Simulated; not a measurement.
Here is the system:

```
CELL_PARAMETERS angstrom
      0.01002     3.45392     3.45392
      3.45392     0.01002     3.45392
      3.46394     3.46394     0.00000
ATOMIC_POSITIONS crystal
  Sr 0.00000 0.00000 0.00000
  Cl 0.24946 0.24946 0.25054
  Cl 0.75054 0.75054 0.74946
```

No spin polarisation.

Method: PBEsol, PAW, cutoff 420 eV, spin-orbit coupling left out. k-mesh 8×8×8 (Γ-centred); smearing 0.05 eV (Fermi–Dirac).

### Question
What band gap does the calculation give?

### Answer
5.25 eV.

### Question
What is the computed pressure (mean of the normal stresses, compression positive)?

### Answer
0.00 GPa.

The cells carry an imposed strain or load. No phonon test of stability was made. The cell was made from SrCl2 in the fluorite structure (space group Fm-3m, No. 225) by this change: tensor shear ε_xy = +0.29 %.
